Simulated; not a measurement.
Structure of molten Ge₁₆Na₁₂O₃₈ (periodic cell): The frame is taken from the liquid, at a set temperature of 1700 K (mean kinetic temperature of the stretch 1768 K), run with the CHGNet potential and a short-range wall. O atoms were pushed apart under 1.9 Å during the dynamics, to hinder bonds among them. The volume is set by the preparation, not predicted. It is a model cell: composition and starting density were chosen by hand, and all elements were melted together. The stretch lasted under a few ps.

```xyz
66
Lattice="9.7459 0.0000 0.0000 0.0000 9.7459 0.0000 0.0000 0.0000 9.7459" Properties=species:S:1:pos:R:3 pbc="T T T"
Ge     4.8573     8.0905     0.3869
Ge     7.8160     9.3359     9.6912
Ge     9.0431     8.1922     4.1246
Ge     5.6738     2.1336     1.3560
Ge     1.0241     1.0684     3.1588
Ge     3.5178     4.3629     7.0143
Ge     4.9979     4.6146     0.2057
Ge     2.0032     2.2900     6.1680
Ge     0.7780     5.7318     2.6316
Ge     6.1381     5.6026     5.6221
Ge     7.6787     0.7260     2.8925
Ge     9.0420     2.8959     1.3428
Ge     3.2631     6.6220     5.3721
Ge     7.9651     4.7900     8.0121
Ge     9.2744     6.8580     0.4107
Ge     3.8910     9.0981     7.2667
Na     2.1398     8.6074     1.3018
Na     6.4244     2.3273     7.6654
Na     1.7283     5.0442     9.2598
Na     5.7117     2.7613     4.7965
Na     0.6552     8.3887     7.1288
Na     6.0832     5.9489     2.7140
Na     2.4259     1.5631     9.4737
Na     6.9041     8.3875     7.1081
Na     8.7940     1.2293     6.2180
Na     3.0959     3.7332     3.5379
Na     8.9569     3.7890     4.8718
Na     4.0218     0.1461     3.9444
O      5.9117     1.4077     3.1371
O      2.8953     8.4320     5.5505
O      9.4372     8.5796     0.3081
O      3.0294     6.3746     7.0335
O      0.9357     9.0053     3.2775
O      6.7070     4.3044     9.1197
O      6.9086     4.9151     4.3758
O      5.1433     0.2086     6.7086
O      0.8925     4.0981     2.3241
O      5.3399     4.4515     6.8103
O      4.6620     2.0280     9.6871
O      8.5936     1.7784     3.9335
O      1.2571     6.5646     1.1426
O      7.8735     8.7132     2.9736
O      7.8641     0.2496     8.0563
O      2.7345     1.3850     2.7828
O      3.6548     4.2156     8.9190
O      0.3246     1.4264     1.4526
O      4.6824     6.3210     0.7981
O      9.1956     8.9262     5.5977
O      7.3008     6.0980     6.9488
O      0.1437     6.4770     4.3167
O      2.8104     6.0888     3.7581
O      7.5911     3.3523     2.0339
O      1.1852     2.0525     4.7261
O      3.4832     8.7237     8.8742
O      3.7216     2.6985     5.8018
O      7.1865     0.9413     0.9753
O      1.9200     0.8871     7.2615
O      5.1548     7.0577     5.1526
O      9.3117     4.0590     9.4332
O      4.3257     8.8269     1.7420
O      9.2003     6.5877     8.3784
O      1.7479     3.8738     7.0039
O      8.3507     3.5047     6.9592
O      6.5569     8.0549     9.5113
O      8.5948     6.0070     1.7951
O      4.9969     3.9565     1.7806
```

Method: PBE, scalar-relativistic without spin-orbit coupling (plane waves to 420 eV, PAW). Sampling: the zone centre alone; Fermi-Dirac width 0.1 eV; no spin polarisation.

Task: What static pressure (without the ions' kinetic part) does the frame have on this sampling and cutoff?

Result: 1.40 GPa

Task: Give the DFT forces beside those of the CHGNet potential, and the mean absolute difference of the components.

Result: 
```csv
atom,Fx,Fy,Fz,Fx CHGNet,Fy CHGNet,Fz CHGNet
Ge1,0.43,-1.79,-1.03,0.29,-1.53,-1.18
Ge2,0.70,0.83,-3.61,0.47,0.67,-3.10
Ge3,5.58,-2.20,-0.07,4.99,-1.88,0.18
Ge4,-0.50,1.02,1.48,-0.31,0.87,0.81
Ge5,2.65,-0.28,0.45,1.87,-0.64,0.23
Ge6,1.01,-0.21,1.90,0.91,-0.07,1.52
Ge7,2.04,1.64,-2.56,2.00,1.37,-2.62
Ge8,1.56,-2.00,2.24,1.43,-1.86,2.35
Ge9,-2.14,2.94,2.10,-1.80,2.73,2.01
Ge10,0.24,2.04,4.11,-0.03,1.91,3.61
Ge11,-2.52,2.02,0.14,-2.04,1.84,0.48
Ge12,2.51,4.32,-3.33,2.23,4.09,-2.74
Ge13,0.68,4.49,-3.77,0.90,4.35,-3.47
Ge14,2.71,1.22,0.95,2.27,1.13,1.00
Ge15,0.39,-2.98,-0.65,0.22,-2.42,-0.67
Ge16,-4.32,-0.02,-3.61,-4.16,-0.30,-3.47
Na17,-0.20,0.18,0.45,-0.11,0.14,0.38
Na18,-0.28,-0.50,0.68,-0.25,-0.47,0.52
Na19,-1.02,0.02,-0.10,-0.86,-0.03,0.04
Na20,0.41,0.40,0.11,0.39,0.37,0.25
Na21,0.59,-0.30,0.76,0.65,-0.28,0.76
Na22,0.22,0.25,-0.65,0.21,0.19,-0.62
Na23,0.09,0.17,0.23,0.09,0.08,0.21
Na24,0.14,-0.67,-0.72,0.02,-0.62,-0.74
Na25,0.28,0.13,0.54,0.14,0.17,0.42
Na26,-0.33,-0.47,-0.73,-0.19,-0.31,-0.64
Na27,0.02,0.84,-0.40,0.00,0.70,-0.35
Na28,0.24,-0.73,0.01,0.18,-0.75,0.10
O29,0.37,-0.59,-1.51,0.37,-0.69,-1.58
O30,0.75,0.29,1.98,0.89,0.40,2.03
O31,-1.18,2.63,0.54,-0.79,2.26,0.60
O32,0.22,-3.46,1.76,0.08,-3.43,1.72
O33,-1.70,0.52,0.15,-1.74,0.70,-0.02
O34,-3.31,-0.15,2.15,-3.13,-0.01,2.07
O35,1.02,-2.17,-2.34,0.90,-2.05,-1.81
O36,2.48,1.23,-0.79,2.18,1.16,-0.68
O37,-0.18,-3.22,0.16,-0.34,-3.26,-0.03
O38,-1.52,0.14,-1.04,-1.37,0.09,-1.12
O39,1.72,-0.66,1.00,1.68,-0.65,1.34
O40,0.38,-1.92,-0.84,0.45,-1.96,-0.84
O41,0.64,0.70,-0.72,0.55,0.75,-0.63
O42,-2.04,0.39,-1.29,-1.66,0.30,-1.11
O43,0.45,0.42,1.77,0.48,0.37,1.89
O44,-1.17,0.23,-0.64,-1.00,0.52,-0.47
O45,-0.91,0.09,-1.88,-0.93,0.33,-1.68
O46,-0.93,0.41,0.09,-0.72,0.42,0.13
O47,0.22,-0.15,-0.90,0.20,-0.18,-0.81
O48,-1.87,0.49,0.81,-1.74,0.40,0.34
O49,-1.02,0.83,-1.12,-0.68,0.72,-0.89
O50,-0.67,0.51,-1.95,-0.75,0.35,-1.88
O51,-0.23,-1.20,0.37,-0.35,-1.30,0.33
O52,-2.00,-0.93,0.08,-1.77,-1.04,-0.33
O53,-2.02,0.61,-0.93,-1.79,0.44,-1.09
O54,0.50,-1.11,1.69,0.47,-0.89,1.58
O55,-0.38,1.44,0.30,-0.45,1.51,0.40
O56,1.29,-0.74,1.54,0.83,-0.31,1.29
O57,0.63,0.04,0.16,0.74,0.10,-0.01
O58,-0.63,-1.47,0.49,-0.44,-1.36,0.47
O59,0.22,-1.51,1.75,0.07,-1.41,1.79
O60,-0.17,1.32,1.74,-0.14,1.09,1.49
O61,-0.11,-1.31,1.48,-0.18,-1.39,1.17
O62,0.19,0.24,-0.20,0.39,0.11,-0.20
O63,-0.30,-1.23,-1.10,-0.29,-1.04,-1.01
O64,-0.43,0.03,0.36,-0.34,0.23,0.39
O65,0.25,0.92,0.30,0.51,0.97,0.13
O66,0.28,-2.02,1.68,0.30,-1.75,1.80
```
(forces in eV/Å)
Mean absolute difference 0.157 eV/Å against an r.m.s. DFT component of 1.50 eV/Å.
